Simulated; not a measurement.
A 96-atom cell of F on the O site in alpha cristobalite, charge 0, off equilibrium (a step of a relaxation). All values below come from PBE, PAW (plane waves to 420 eV). 2×2×2 shifted k-points, spin-polarised from a moment of 1 μB. The relaxation began from the geometry relaxed at the charge before, with small random moves.

```
96
Lattice="10.166 0.000 0.000 0.000 10.166 0.000 0.000 0.000 14.198" Properties=species:S:1:pos:R:3 pbc="T T T"
Si     1.055     4.056     1.770
Si     1.493     1.516    -0.009
Si     3.579     3.579     3.543
Si     4.044     1.009     5.302
F      0.437     1.240     5.865
O      1.232     0.499     1.239
O      1.292     3.039     0.532
O      2.049     3.743     3.025
O      2.956     1.229     6.531
O      3.790     2.053     4.091
O      3.863     4.596     4.780
O      4.586     3.827     2.296
Si     1.025     4.063     8.908
Si     1.585     1.518     7.236
Si     3.598     3.596    10.647
Si     4.022     1.056    12.414
O      0.469     1.236    12.954
O      1.144     0.420     8.313
O      1.268     3.010     7.669
O      2.073     3.755    10.092
O      3.011     1.353    13.652
O      3.768     2.064    11.162
O      3.869     4.615    11.879
O      4.604     3.864     9.393
Si     1.080     9.138     1.760
Si     1.529     6.592     0.004
Si     3.605     8.654     3.538
Si     4.038     6.120     5.321
O      0.468     6.278     5.841
O      1.274     5.578     1.253
O      1.366     8.118     0.539
O      2.077     8.892     3.026
O      3.010     6.381     6.550
O      3.753     7.137     4.084
O      3.901     9.662     4.766
O      4.628     8.916     2.306
Si     1.004     9.026     8.890
Si     1.483     6.560     7.073
Si     3.585     8.675    10.650
Si     4.057     6.138    12.411
O      0.494     6.316    12.977
O      1.204     5.562     8.326
O      1.317     8.112     7.598
O      2.062     8.843    10.087
O      3.048     6.401    13.654
O      3.778     7.152    11.174
O      3.811     9.698    11.889
O      4.587     8.979     9.406
Si     6.103     4.022     1.744
Si     6.570     1.488    -0.022
Si     8.646     3.623     3.498
Si     8.943     1.014     5.239
O      5.538     1.262     5.919
O      6.291     0.477     1.224
O      6.384     3.017     0.508
O      7.129     3.728     2.986
O      8.094     1.335     6.572
O      8.933     2.088     4.063
O      8.861     4.604     4.807
O      9.686     3.921     2.308
Si     6.142     4.072     8.906
Si     6.564     1.514     7.153
Si     8.667     3.588    10.681
Si     9.113     1.040    12.418
O      5.557     1.209    12.937
O      6.346     0.483     8.373
O      6.446     3.042     7.671
O      7.141     3.815    10.155
O      8.093     1.307    13.653
O      8.838     2.053    11.172
O      8.982     4.585    11.921
O      9.669     3.858     9.419
Si     6.138     9.124     1.758
Si     6.583     6.565     0.005
Si     8.685     8.646     3.500
Si     9.101     6.127     5.321
O      5.557     6.309     5.861
O      6.279     5.553     1.239
O      6.439     8.089     0.548
O      7.163     8.891     3.010
O      8.099     6.437     6.560
O      8.855     7.142     4.071
O      8.975     9.673     4.779
O      9.717     8.932     2.296
Si     6.129     9.118     8.894
Si     6.573     6.597     7.100
Si     8.650     8.631    10.674
Si     9.137     6.107    12.463
O      5.586     6.320    12.948
O      6.319     5.581     8.343
O      6.383     8.122     7.636
O      7.127     8.821    10.133
O      8.119     6.356    13.701
O      8.828     7.120    11.222
O      8.952     9.677    11.876
O      9.661     8.870     9.411
```

### Question
Which atoms (counted from 1) feel the largest forces, and how much energy is released by the end of this relaxation?

### Answer

```tsv
atom	Fx	Fy	Fz	size (eV/Å)
O9	1.25	-0.06	-0.71	1.44
Si14	-1.09	-0.86	0.39	1.44
Si37	0.39	1.16	-0.66	1.39
Si51	0.47	0.01	1.24	1.32
Si52	0.12	0.93	0.81	1.24
O83	-0.10	-1.07	-0.52	1.19
```
Relaxation lowers the energy by 1.51 eV.
